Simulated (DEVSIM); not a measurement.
Structure: TiN/Ta2O5/SiO2/p-Si capacitor, at 300 K.

| layer (left to right) | material | thickness (nm) | Na (cm⁻³) |
|---|---|---|---|
| 1 | Ta2O5 | 22.0 | - |
| 2 | SiO2 | 0.950 | - |
| 3 | Si | 8900 | 4.2e15 |

Metal gate on the left, work function 4.7 eV. Fixed charge at the semiconductor interface 0 cm⁻² (in units of +e); interface traps 1.1e10 cm⁻² eV⁻¹, uniform in energy, neutral level at 0.5 of the gap above the valence band.

The device is made up for the run: typed textbook-type constants, with dimensions and the other settings drawn at random. Values at 300 K.

```tsv
parameter	Ta2O5	SiO2	Si
gap (eV)	4.4	9	1.124
affinity (eV)	3.3	0.9	4.05
permittivity	24	3.9	11.7
Nc (cm⁻³)	-	-	2.86e19
Nv (cm⁻³)	-	-	3.1e19
```

Model (solved in DEVSIM): 1D Poisson equation in equilibrium, Boltzmann statistics, complete ionisation; no quantum confinement or tunnelling. Metal contacts follow the ideal Schottky-Mott rule: no Fermi-level pinning, no interface dipoles.

The interface trap density was swept, all else fixed.

| interface trap density (cm^-2 eV^-1) | threshold voltage (band bending 2φF) (V) | flat-band voltage (V) | minimum of the low-frequency capacitance (μF/cm²) |
|---|---|---|---|
| 0 | 0.46 | -0.24 | 0.0260 |
| 1e10 | 0.46 | -0.24 | 0.0275 |
| 1.1e10 | 0.46 | -0.24 | 0.0276 |
| 1e11 | 0.47 | -0.25 | 0.0404 |
| 3e11 | 0.48 | -0.26 | 0.0677 |
| 1e12 | 0.53 | -0.31 | 0.150 |
| 2e12 | 0.60 | -0.38 | 0.238 |

From the first row to the last the threshold voltage (band bending 2φF) goes from 0.46 to 0.60. From the first row to the last the flat-band voltage goes from -0.24 to -0.38.
